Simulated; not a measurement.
Take AlAs in the zinc blende structure (space group F-43m, No. 216; a = 5.6743 Å) as the base.

Now apply this change: Ga takes the place of Al on all its sites; the structure is relaxed again.

Levels (PAW, earlier PAW set): PBEsol (420 eV, no spin-orbit coupling); PBEsol+SOC (420 eV, with spin-orbit coupling).

The geometry is relaxed with PBEsol.

| Item | Result |
|---|---|
| PBEsol valence-band top at Γ | 0.00, 0.00, 0.00 eV |
| PBEsol lowest conduction level above the VBM at special points | Γ 0.42 eV; L 0.92 eV; X 1.36 eV; K 1.88 eV |
| PBEsol width of the top valence band | 3.36 eV |

Question: Predict the valence-band top at Γ, lowest conduction level above the VBM at special points and width of the top valence band from PBEsol+SOC.

Answer: The valence-band top at Γ (three highest Kramers pairs, from the VBM) becomes 0.00, 0.00, -0.34 eV (PBEsol: 0.00, 0.00, 0.00 eV); the lowest conduction level above the VBM at special points changes from Γ 0.42 eV; L 0.92 eV; X 1.36 eV; K 1.88 eV to Γ 0.31 eV; L 0.81 eV; X 1.25 eV; K 1.77 eV; the width of the top valence band goes up by 0.09 eV (3.36 eV → 3.45 eV). The threefold valence maximum splits by Δso ≈ 0.34 eV.

Single points use the geometry relaxed with PBEsol. The spin-orbit shifts are approximate. The levels and masses belong to the bands next to the band gap. No phonon test of stability was made.
